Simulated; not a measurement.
```xyz
12
Lattice="4.0642 0.0000 0.0000 0.0000 4.0642 0.0000 0.0000 0.0000 17.1441" Properties=species:S:1:pos:R:3 pbc="T T T"
Al     0.0000     0.0000    -0.0013
As     2.0321     0.0000     1.4260
Al     2.0321     2.0321     2.8539
As     0.0000     2.0321     4.2815
Al     0.0000     0.0000     5.7090
As     2.0321     0.0000     7.1365
Al     2.0321     2.0321     8.5642
As     0.0000     2.0321     9.9921
Al     0.0000     0.0000    11.4194
As     2.0321     0.0000    12.8406
Ga     2.0321     2.0321    14.2811
As     0.0000     2.0321    15.7215
```

The numbers are results of PBE (plane waves to 420 eV, PAW), not measurements. Spin–orbit coupling is left out; PBE gaps are too small against experiment. Its k-point mesh 8×8×2, Fermi–Dirac width 0.01 eV.

Problem. This cell holds two materials in layers. Name them, and give its gap.

Solution. A (001) superlattice of 5 double layers of AlAs and 1 of GaAs (both in the zinc blende type), in-plane lattice that of GaAs; the cell holds Al5As6Ga1.
- strain of bulk AlAs held on this lattice, in plane and along the normal = +0.33 %, then -0.33 %
- PBE gap of the superlattice over the mesh and listed points off it = 1.37 eV
